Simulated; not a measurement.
A user runs the unnamed code on the (100) slab of FeO (cut from a parent of space group no. 225; 8 atoms in the cell) and asks whether the run is sound. The aim is a self-consistent single point with DFT, PBE, plane waves, default PAW files.

This input was run:

Unnamed-code input:
```yaml
# FeO
crystal:
  lattice:
    - [3.039913, 0.000000, 0.000000]
    - [-3.039913, 3.039913, 0.000000]
    - [0.000000, 0.000000, 16.393600]
  atoms:
    - { symbol: Fe, position_ang: [0.000000, 0.000000, 7.131200], spin: 4.0 }
    - { symbol: Fe, position_ang: [-1.519956, 1.519956, 4.999999], spin: 4.0 }
    - { symbol: Fe, position_ang: [0.000000, 0.000000, 11.393601], spin: 4.0 }
    - { symbol: Fe, position_ang: [-1.519956, 1.519956, 9.262400], spin: 4.0 }
    - { symbol: O, position_ang: [0.000000, 0.000000, 4.999999] }
    - { symbol: O, position_ang: [-1.519956, 1.519956, 7.131200] }
    - { symbol: O, position_ang: [0.000000, 0.000000, 9.262400] }
    - { symbol: O, position_ang: [-1.519956, 1.519956, 11.393601] }
basis:
  ecutwfc: 105.0
kpoints:
  mp_grid:
    grid: [11, 11, 1]
hamiltonian:
  xc: pbe
  pseudopotentials:
    kind: paw
magnetization:
  spin_polarized: true
scf:
  occupations:
    method: gaussian
    width: 0.05
output:
  forces: true
  eigenvalues: true
  stress: true
```

Output, abridged:

```
WARN basis.ecutwfc = 105 eV is below the records' recommended cutoff, and the density's cutoff is lower with it unless basis.ecutrho_ratio is high enough to …
WARN dft: RAYON_NUM_THREADS=1 ignored (pool sized by the plan → 1); use --threads N
Pseudopotentials: kind: paw
Pseudopotential: Fe, paw, valence charge 16
Pseudopotential: O, paw, valence charge 6
Crystal: 8 atoms, lattice volume = 151.494 Å³
Basis set: ecut = 105 eV, 391 PW (Γ), exchange–correlation on 24×30×120 points (8 copies of the dense FFT grid, shifted against one another)
Bands: 63, of which v1, the nominal top of the filled ones, is band 44 counted from 1 (43 counted from 0)
Symmetry: 16 space group operations
Space group: P4/nmm (ITA 129), of the structure as read, at distance tolerance 5.3e-5 Å
Magnetic group: BNS 129.411 (UNI 1071), of the structure as read, at distance tolerance 5.3e-5 Å
k-points: 21 of 121
Initial density: superposition of atomic densities (neutral atoms: chi_scale 0, normalization atom)
Starting moments: Σ|m| = 16 μB on 4 of 8 sites
Initial wavefunctions: pseudopotential atomic-orbital guess
Eigensolver: davidson
Functional: x = pbe(κ = 0.804, μ = 0.2195149727645171), c = pbe(β = 0.06672455060314922)
SCF iter   1: F=—  HF=-19420.054168 eV  |F-HF|=—  |Δ(HF+E_count)|=         —  Δρ=7.86e-1 (↑7.86e-1 ↓3.54e-1)  dr2=1.39e3  dr2_m=7.86e1  M=2.640 μB ∫|m|=2.743 μB  β_m=0.30  ethr=3.10e-3  ⟨swp⟩=11.4  Hψ=14413  notcnv=0  defer=2
Mixer restart at iter 1: flushing history
all-band conjugate gradients solve this SCF's bands
preconditioner: auto → LDOS
   [... lines left out ...]
SCF iter  14: F=—  HF=-18597.904874 eV  |F-HF|=—  |Δ(HF+E_count)|=   8.72e-9  Δρ=4.66e-7 (↑4.16e-7 ↓4.66e-7)  dr2=8.99e-10  dr2_m=8.40e-11  M=-0.000 μB ∫|m|=0.000 μB  β_m=0.86  ethr=2.42e-11  ⟨swp⟩=2.1  Hψ=3589  notcnv=0  defer=345
SCF iter  15: F=-18597.904874 eV  HF=-18597.904874 eV  |F-HF|=4.00e-11  |Δ(HF+E_count)|=  4.37e-10  Δρ=9.08e-8 (↑7.53e-8 ↓9.08e-8)  dr2=2.57e-11  dr2_m=3.22e-12  M=-0.000 μB ∫|m|=0.000 μB  ethr=1.02e-12  ⟨swp⟩=19.4  Hψ=19662  notcnv=0
SCF 1 converged in 15 iterations: F = -18597.904874 eV  dr2 = 2.57e-11
WARN: the starting moments were not kept: the SCF closed with an absolute magnetisation of 3.3e-6 μB, where they sum to 16 μB in size (4 sites) …
   [... lines left out ...]
Absolute magnetization: 0.0000 μB (∫|ρ↑−ρ↓|, with the PAW one-centre terms)
Free energy (F): -18597.904874 eV
Fermi energy:    7.076247 eV
   [... lines left out ...]
  atom   8  O     -0.00000000     0.00000000   -10.52655070
--- Stress (GPa, compression-positive) ---
     -567.669191      -0.000000      -0.000000
       -0.000000    -567.669191      -0.000000
       -0.000000      -0.000000    -508.981598
  P = ⅓ Tr σ = -548.1067 GPa (-5481.067 kbar)
  The stress holds the Pulay correction. Without it, at fixed plane waves, as pw.x and ABINIT print it: P = -3466.5656 GPa
```

Problem. Can these results be used? Check the input.

Solution. The run is not sound. The fault is a basis or grid far too coarse for these potentials. The error of an incomplete plane-wave basis or grid does not cancel at such settings. To fix it, restore the cutoff that the potentials need and check convergence. The run converged in 15 iterations without an error; against the sound input the free energy goes up by 199 eV/atom, the largest force goes from 0.717 to 58.70 eV/Å and the size of the net moment goes from 2.00 to 0.00 μB/atom.

An input that runs soundly differs in these lines (not the only fix; some lines may just follow from the change or write a value another way):
```diff
-  ecutwfc: 105.0
+  ecutwfc: 420.0
```

With that input, the run converged in 13 iterations: free energy E − TS (on the zero of these files) -20187.717 eV; Fermi level (on the code's own zero) 6.17 eV; pressure averaged over the cell with its vacuum -2.54 GPa; largest force (vector length) 0.717 eV/Å; size of the cell's spin moment 16.02 μB (DFT, PBE, plane waves, default PAW files).

On the sound input: the starting cell comes from a database of computed structures (which also holds hypothetical and non-ambient phases and stackings), without a prior relaxation at this level. The slab is cut from that crystal, and its faces are unrelaxed. Its lattice was rescaled in the plane by a random factor within 2.5 % of one. The magnetic order is ferromagnetic, as in the typed start, whereas bulk FeO is antiferromagnetic at low temperature; other orders were not searched systematically.

These are the values that this program gave, and no reference: magnetic slabs can end in a higher state.
